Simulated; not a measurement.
Consider WSe2 in the 2H-MoS2 type structure (space group P6_3/mmc, No. 194; a = 3.2304 Å, c = 12.4106 Å; layered, stacked along the Cartesian z axis).

The change: S takes the place of Se on all its sites; the structure is relaxed again.

Levels (PAW, earlier PAW set): PBEsol-D3(BJ) (420 eV, scalar-relativistic without spin-orbit coupling); PBEsol+SOC (420 eV, spin-orbit coupling included).

The geometry is relaxed with PBEsol-D3(BJ).

| Quantity | Value |
|---|---|
| PBEsol-D3(BJ) band gap | 0.66 eV |
| PBEsol-D3(BJ) electron mass | 0.39, 0.45, 0.47 mₑ (off the special points) |
| PBEsol-D3(BJ) hole mass | 0.46, 0.46, 0.96 mₑ (at Γ) |

With PBEsol+SOC at the same geometry, the band gap drops by 0.04 eV, from 0.66 eV to 0.62 eV; the electron mass (principal values) becomes 0.40, 0.45, 0.47 mₑ (off the special points) (PBEsol-D3(BJ): 0.39, 0.45, 0.47 mₑ (off the special points)); the hole mass (principal values) changes from 0.46, 0.46, 0.96 mₑ (at Γ) to 0.46, 0.46, 0.94 mₑ (at Γ).

Single points use the geometry relaxed with PBEsol-D3(BJ). The spin-orbit shifts are approximate. Spin-orbit coupling, missing from the scalar runs, can matter with W. Masses are band curvatures over ±0.01 Å⁻¹ around the edge. Stability against distortions was not tested.
